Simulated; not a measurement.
Faces of rutile GeO2 in 1x1 cells, as slabs relaxed from ideal cuts; for each face the lowest of the symmetric, stoichiometric cuts and spin starts that were computed. The slabs keep the symmetry of their cuts; real faces may buckle, or reconstruct in larger cells. No spin-orbit coupling, no Hubbard U.

The numbers are results of PBE (plane waves to 420 eV, PAW), not measurements.

```tsv
face	cell area (Å²)	outermost plane spacing of the ideal cut (Å)	γ unrelaxed (J/m²)	γ relaxed (J/m²)	ionisation potential, top face (eV)
(001)	20.14	1.45	2.85	1.94	?
(100)	13.04	0.87	1.33	0.77	8.10
(101) (4 Ge–O bonds broke)	23.99	0.75	2.13	1.26	?
(110)	18.44	1.22	1.45	0.77	7.77
```

Task: What belongs in the gaps?

Result: 
- (001), ionisation potential, top face (eV): 6.79
- (101) (4 Ge–O bonds broke), ionisation potential, top face (eV): 7.17
